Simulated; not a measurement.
Band structure of SrP₂Ru₂ (I4/mmm, 5 atoms in the cell).

```yaml
crystal:
  lattice:
    - [-2.01529, 2.01529, 5.69227]
    - [2.01529, -2.01529, 5.69227]
    - [2.01529, 2.01529, -5.69227]
  atoms:
    - { symbol: Sr, position: [0.00000, 0.00000, 0.00000] }
    - { symbol: P, position: [0.65076, 0.65076, 0.00000] }
    - { symbol: P, position: [0.34924, 0.34924, 0.00000] }
    - { symbol: Ru, position: [0.25000, 0.75000, 0.50000] }
    - { symbol: Ru, position: [0.75000, 0.25000, 0.50000] }
```

Level of theory: PBEsol, PAW files made with PBE (plane waves).

Settings: kpoints.mp_grid.grid = 7 7 7; hamiltonian.xc = pbesol; hamiltonian.pseudopotentials = {kind: paw} (the program's default PAW files); scf.occupations.method = gaussian; scf.occupations.width = 0.0073 Ry; kpoints.band_path.npoints = 8.

The starting cell comes from a database of computed structures (which also holds hypothetical and non-ambient phases and stackings), without a prior relaxation at this level. Spin polarisation is off.

Levels in eV from the Fermi level, bands 23 to 30:
| point | 23 | 24 | 25 | 26 | 27 | 28 | 29 | 30 |
|---|---|---|---|---|---|---|---|---|
| Γ | -0.86 | -0.49 | -0.11 | -0.11 | 0.99 | 1.29 | 2.26 | 3.22 |
| X | -2.77 | -1.06 | -0.93 | -0.92 | -0.89 | -0.81 | 1.48 | 1.55 |
| Y | -2.72 | -1.41 | -0.95 | -0.77 | -0.68 | -0.48 | 1.49 | 1.58 |
| S | -2.18 | -2.09 | -1.69 | -0.25 | 1.15 | 1.54 | 2.59 | 2.91 |
| Z | -0.46 | 0.21 | 0.21 | 0.22 | 0.91 | 1.29 | 2.37 | 3.78 |
| S1 | -2.18 | -2.09 | -1.69 | -0.25 | 1.15 | 1.54 | 2.59 | 2.91 |
| N | -2.40 | -2.31 | -1.33 | -1.00 | 1.48 | 1.51 | 2.23 | 2.93 |
| P | -2.79 | -0.93 | -0.93 | -0.93 | -0.93 | -0.89 | 1.52 | 1.52 |
| Y1 | -2.72 | -1.41 | -0.95 | -0.77 | -0.68 | -0.48 | 1.49 | 1.58 |

Bands cross the Fermi level along this path, so the cell is metallic at this level.

Keys are those of the program.
